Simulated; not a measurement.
**Generalised stacking-fault line: KCl (rock salt), {111} plane, cut in the gap of 1.84 Å between Cl and K layers, slip along 1/2<110>**

Method: PBE (plane waves to 420 eV, PAW).

One fault in a tilted periodic cell of 12 layers (22.101 Å high, held); atoms relax along the normal alone, which with the held height raises the peaks somewhat. Slip vector 4.511 Å long. k-points: Γ-centred 7×7×1 mesh; occupations: Fermi-Dirac, 0.050 eV; spin polarisation not allowed. Scalar-relativistic, no spin-orbit coupling.

(fraction of slip, γ (mJ/m²)): (0.000, 0); (0.056, 18); (0.111, 63); (0.167, 122); (0.222, 182); (0.278, 236); (0.333, 281); (0.389, 313); (0.444, 333); (0.500, 340); (0.556, 333); (0.611, 313); (0.667, 281); (0.722, 236); (0.778, 182); (0.833, 122); (0.889, 63); (0.944, 18)

The highest fault energy on the line comes out as 340 mJ/m² at 0.50 of the slip and the inner minima (faults that can rest on this line) is none on the points computed. The steepest rise (ideal shear stress of rigid slip, from neighbouring points) is 2.4 GPa. The pressure of the held cell at the peak is 0.58 GPa.
